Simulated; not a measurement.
Consider the following hypothetical layered form of CeO2 (P-3m1, not the fluorite structure of real ceria).

```
CELL_PARAMETERS angstrom
      3.56734     0.00000     0.00000
     -1.78367     3.08941     0.00000
      0.00000     0.00000     4.33426
ATOMIC_POSITIONS crystal
  O  0.33333 0.66667 0.29387
  Ce 0.00000 0.00000 0.50000
  O  0.66667 0.33333 0.70613
```

No spin polarisation.

All numbers come from PBEsol-D3(BJ), without spin-orbit coupling. Settings: 11×11×8 k-points, 0.05 eV Fermi–Dirac smearing.

Problem. Predict the gap character, band gap and width of the top valence band.

Solution. 
- Gap character (in this cell's own zone, which can be folded): indirect, k = (0, 0.364, -1/2) in the run's primitive reciprocal basis → A
- Band gap: 2.30 eV
- Width of the top valence band: 0.62 eV

The f-shell occupation is the one the SCF found; it was not checked against other f-shell states. Relaxations can't break the symmetry they start with, and stability was not tested. Cells without starting moments had no spin polarisation.
